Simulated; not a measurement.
The complex O vacancy + 1 H in an ordered model of crystalline InGaZnO4 (ordered Ga and Zn layers) (the O(4) site; 1 H on the vacancy's neighbours) and its isolated parts, with the Fermi level 0.60 eV above the valence-band maximum, each in its stable bound charge state.

Calculation: PBE, PAW (plane waves to 420 eV). Set-up: 189-site cell; 2×2×1 Γ-centred k-points; host gap 1.11 eV; charged states image-corrected; no spin–orbit coupling; finite-size errors of tenths of an eV; flagged in the runs: for some of the defects a doubtful potential alignment, a host whose relaxation on this sampling wasn't shown to rest, host ions not shown at rest.

| defect | charge | E_f, elements as references (eV) |
|---|---|---|
| O vacancy [the O(1) site] | +2 | 3.05 |
| H interstitial started on O [started at bound to O(4), open side] | +1 | -0.72 |
| O vacancy + 1 H [started at the O(4) site; 1 H on the vacancy's neighbours] | +1 | 2.17 |

Binding energy, the parts less the complex: 3.05 + -0.72 − (2.17) = 0.16 eV, within the error of this cell, so no clear binding. The charge changes by −2 on pairing, so the value moves with the Fermi level.
